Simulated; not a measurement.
# Carrier properties of Si under load (space group R-3m)

Here is the system:

```
Si
1.0
   -0.02255     2.71750     2.71750
    2.71750    -0.02255     2.71750
    2.71750     2.71750    -0.02255
Si
2
Direct
  0.99945   0.99945   0.99945
  0.25055   0.25055   0.25055
```

All values below come from r2SCAN with spin-orbit coupling, rigid bands (plane waves, PAW). Condition of this run: biaxial stress in (111) of -1.8 GPa (compression positive) (the target of the relaxation). Geometry: cell and atoms relaxed with PBEsol, then loaded as said.

| Property | Value |
|---|---|
| band gap | 0.70 eV |
| electron conductivity mass (300 K, dilute) | 0.29 mₑ |
| hole conductivity mass (300 K, dilute) | 0.29 mₑ |
| effective density of states N_c (300 K) | 3.2e19 cm⁻³ |
| effective density of states N_v (300 K) | 7.4e18 cm⁻³ |
| density-of-states mass, electrons | 1.18 mₑ |
| density-of-states mass, holes | 0.44 mₑ |
| Seebeck coefficient, n-type 1e19 cm⁻³, 300 K | -316 μV/K |
| best n-type power factor at 300 K for τ = 10 fs (along x, y or z; densities from 1e16 to 1e21 cm⁻³ tried, whether or not they can be reached) | 18.2 μW/(cm·K²) at 1e20 cm⁻³ |
| Seebeck coefficient, p-type 1e19 cm⁻³, 300 K | 249 μV/K |
| best p-type power factor at 300 K for τ = 10 fs (along x, y or z; densities from 1e16 to 1e21 cm⁻³ tried, whether or not they can be reached) | 13.9 μW/(cm·K²) at 3e20 cm⁻³ |

Rigid bands; masses and Seebeck coefficients take one relaxation time τ for all states and one kind of carrier; polarons and phonon drag are left out. Conductivity masses, Seebeck coefficients and power factors are those along the Cartesian axes x, y and z, which are equivalent here. The load makes transport along [111] differ from that in the (111) plane, most strongly for holes. Geometry: cell and atoms relaxed with PBEsol.
